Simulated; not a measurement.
# CaMg2Bi2 (space group P-3m1, No. 164)

```cif
data_Bi2CaMg2
_chemical_formula_sum 'Ca1 Mg2 Bi2'
_space_group_name_H-M_alt 'P-3m1'
_space_group_IT_number 164
_space_group_name_Hall '-P 3 2"'
_cell_length_a 4.73465
_cell_length_b 4.73465
_cell_length_c 7.59767
_cell_angle_alpha 90.000
_cell_angle_beta 90.000
_cell_angle_gamma 120.000
loop_
_atom_site_label
_atom_site_type_symbol
_atom_site_symmetry_multiplicity
_atom_site_Wyckoff_symbol
_atom_site_fract_x
_atom_site_fract_y
_atom_site_fract_z
_atom_site_occupancy
Ca1 Ca 1 a 0.00000 0.00000 0.00000 1
Mg1 Mg 2 d 0.66667 0.33333 0.37108 1
Bi1 Bi 2 d 0.33333 0.66667 0.23711 1
```

Method: PBEsol, PAW, cutoff 420 eV, spin-orbit coupling left out. Settings: 11×11×6 k-points, 0.05 eV Fermi–Dirac smearing.

```yaml
volume_per_atom: 29.50 Å³
density: 5.70 g/cm³
band_gap: 0.52 eV, direct at Γ
electron_mass: 0.038 mₑ along c, 0.043 mₑ across
hole_mass: 0.033 mₑ along c, 1.8 mₑ across
total_energy: -6020.942 eV/atom (σ→0; compares only within this code and set-up)
```

With Bi present, leaving out spin-orbit coupling can change the band edges. Effective masses come from finite differences of ±0.01 Å⁻¹. Whether these cells are dynamically stable was not tested.
